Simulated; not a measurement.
Model: wurtzite AlN(10-10), 3x2 cell, 3 double layers, lowest double layer fixed; cell 9.3 x 10.0 Å; two cation sites carry OH and two anion sites H; about 6 Å thick over the host's atoms, 24 atoms held. All values below come from PBE-D3(BJ) (plane waves to 420 eV, PAW). Sampling: 1x1x1 k points. The slab states were run without spin polarisation. Results hold for this slab, coverage and mesh. All energies are electronic energies at 0 K, without vibrations. Each state was relaxed from one prepared geometry.

End state of this step: the surface fragment of SiH4 exchanges a second ligand with a neighbouring O-H group. Atoms near the product:

```
atom    x (Å)   y (Å)   z (Å)
------  -----  ------  ------
Al(25)  3.117   0.137   6.936
Al(38)  4.669  -2.553   6.364
N(39)   4.672  -0.666   6.370
N(48)   6.216   1.880   7.150
Al(49)  6.220   0.132   6.982
N(60)   6.224  -3.137   7.223
Al(62)  7.820  -2.548   6.411
N(63)   7.771  -0.654   6.373
H(75)   6.181   0.156   9.157
H(77)   6.234  -2.907   8.223
Si(a0)  4.675   4.190   9.860
H(a2)   4.673   4.974  11.138
H(a3)   4.683   2.725  10.178
H(a4)   6.219  -0.610   9.169
```

Problem. What energy does it take to move H2 into the gas, one a cell, with the surface relaxed behind it, and what are its closest contacts before it leaves?

Solution. 0.23 eV. Its closest contacts to the rest of the cell: H(75)...Al(49) 2.18 Å, H(a4)...Al(49) 2.31 Å, H(a4)...H(77) 2.48 Å.
